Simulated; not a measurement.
**Response to strain in Li2S**

The parent structure is Li$_{2}$S in the anti-fluorite structure (space group Fm-3m, No. 225; a = 5.706 Å). Axes: x, y, z lie along the cube axes.

Strains are applied along z with the cell's x and y lengths held fixed, and any free atomic positions relax.

Method: PBE, PAW, 420 eV (no spin-orbit coupling).

Notes on the quantities. pressure: mean of the normal stresses, compression positive.

```json
[
 {"case": "base", "band gap": "3.39 eV", "electron mass": "0.64 mₑ along k, 0.34 mₑ across (at X)", "gap character": "–", "pressure": "0.00 GPa"},
 {"case": "uniaxial strain ε_zz = −3.00 %", "band gap": "___", "electron mass": "0.60 mₑ along k, 0.35 mₑ across (at X)", "gap character": "indirect, Γ → M", "pressure": "___"},
 {"case": "uniaxial strain ε_zz = −2.00 %", "band gap": "3.28 eV", "electron mass": "0.62 mₑ along k, 0.35 mₑ across (at X)", "gap character": "indirect, Γ → M", "pressure": "0.85 GPa"},
 {"case": "uniaxial strain ε_zz = −0.50 %", "band gap": "3.37 eV", "electron mass": "0.63 mₑ along k, 0.34 mₑ across (at X)", "gap character": "indirect, Γ → M", "pressure": "0.21 GPa"},
 {"case": "uniaxial strain ε_zz = +0.50 %", "band gap": "3.38 eV", "electron mass": "0.63 mₑ along k, 0.34 mₑ across (at X)", "gap character": "indirect, Γ → X", "pressure": "-0.20 GPa"},
 {"case": "uniaxial strain ε_zz = +1.00 %", "band gap": "3.38 eV", "electron mass": "0.63 mₑ along k, 0.34 mₑ across (at X)", "gap character": "indirect, Γ → X", "pressure": "-0.40 GPa"},
 {"case": "uniaxial strain ε_zz = +1.50 %", "band gap": "3.37 eV", "electron mass": "0.63 mₑ along k, 0.35 mₑ across (at X)", "gap character": "indirect, Γ → X", "pressure": "-0.59 GPa"},
 {"case": "uniaxial strain ε_zz = +2.00 %", "band gap": "___", "electron mass": "0.63 mₑ along k, 0.35 mₑ across (at X)", "gap character": "indirect, Γ → X", "pressure": "-0.78 GPa"},
 {"case": "uniaxial strain ε_zz = +2.50 %", "band gap": "___", "electron mass": "0.63 mₑ along k, 0.35 mₑ across (at X)", "gap character": "indirect, Γ → X", "pressure": "-0.96 GPa"},
 {"case": "uniaxial strain ε_zz = +3.00 %", "band gap": "3.34 eV", "electron mass": "0.63 mₑ along k, 0.35 mₑ across (at X)", "gap character": "indirect, Γ → X", "pressure": "-1.14 GPa"}
]
```

**Question.** Fill in the withheld entries from the trend.

**Answer.** 
- uniaxial strain ε_zz = −3.00 %, band gap: 3.22 eV
- uniaxial strain ε_zz = −3.00 %, pressure: 1.31 GPa
- uniaxial strain ε_zz = +2.00 %, band gap: 3.36 eV
- uniaxial strain ε_zz = +2.50 %, band gap: 3.35 eV

Masses are band curvatures over ±0.01 Å⁻¹ around the edge. Along k means along the line from Γ to the band edge. Whether these cells are dynamically stable was not tested. k-point labels under gap character follow each cell's own Brillouin zone, while the X beside the masses is the cubic cell's label: M in the compressed cells is the cubic X point along z, and X in the stretched cells is a cubic X point along x or y.
